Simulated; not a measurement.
Terminations of the (001) surface of zinc-blende GaP, measured from the surface 'β2(2x4): two P dimers on top, one in the trench'. Atoms come from or go to: Ga: alpha gallium, H: ½ H2(g), P: black phosphorus. ΔE is the energy of forming the row's surface from that one (negative: energy is released). Rows that add both Ga and P also gain the heat of forming bulk GaP from the elements, and rows that remove both pay it, so ΔE alone doesn't rank the surfaces in equilibrium with GaP; the vacuum level's shift is aligned on the shared bottom. No zero-point or thermal terms. These are constructed structures in small cells; real faces may alloy, dewet or reconstruct in larger ones, and not all known structures of the face are among them. Slabs of about 12 Å with all that they carry, Fermi-Dirac smearing of 0.025 eV. Bottom of the slabs: anion dimers, one H a dimer. Relaxed from the named starts with such symmetry as they have, on meshes of like density; energies extrapolated to zero smearing; no spin-orbit coupling, no U. Spin-polarised runs, if any, are marked in brackets, and their order is one that fits the cell; the others ran without spin. A dash marks a value that is undefined for that row (no clear gap, or no work function of a gapped slab) or was not read reliably on its mesh.

All values below come from PBE (plane waves to 420 eV, PAW).

```csv
surface,atoms added per 1x1,ΔE per 1x1 (eV),slab gap (eV),shift of the vacuum level (eV)
"β2(2x4): two P dimers on top, one in the trench",none,0.00,–,0.00
β(2x4): three P dimers,"+0.25 Ga, +0.25 P",-0.18,–,0.39
β(4x2): three Ga dimers,-0.5 P,[?],–,-1.04
(2x2) full plane of buckled P dimers (like top atoms buckled by 0.6 Å),"+0.25 Ga, +0.5 P",-0.18,–,0.05
c(4x4): three P ad-dimers on a full P plane,"+0.25 Ga, +1.25 P",-0.45,1.16,0.25
(2x2) P dimers with one H each,"+0.25 Ga, +0.5 H, +0.5 P",-0.63,–,-0.45
"β2(4x2): two Ga dimers on top, one in the trench","-0.25 Ga, -0.75 P",[?],–,-0.50
"α2(2x4): one P dimer on top, one in the trench",-0.25 P,[?],–,-0.41
(2x4) mixed Ga-P dimer on a full Ga plane,"+0.375 Ga, -0.375 P",0.10,–,-0.69
c(4x4): three mixed Ga-P ad-dimers on a full P plane,"+0.625 Ga, +0.875 P",-0.61,[?],-0.36
(2x4) single P dimer on a full Ga plane,"+0.25 Ga, -0.25 P",0.11,–,-0.43
(2x4) single Ga dimer on a full Ga plane,"+0.5 Ga, -0.5 P",[?],–,-1.01
```

Question: What belongs in the gaps?

Answer: 
- β(4x2): three Ga dimers, ΔE per 1x1 (eV): 0.42
- β2(4x2): two Ga dimers on top, one in the trench, ΔE per 1x1 (eV): 0.57
- α2(2x4): one P dimer on top, one in the trench, ΔE per 1x1 (eV): 0.13
- c(4x4): three mixed Ga-P ad-dimers on a full P plane, slab gap (eV): 1.20
- (2x4) single Ga dimer on a full Ga plane, ΔE per 1x1 (eV): 0.21
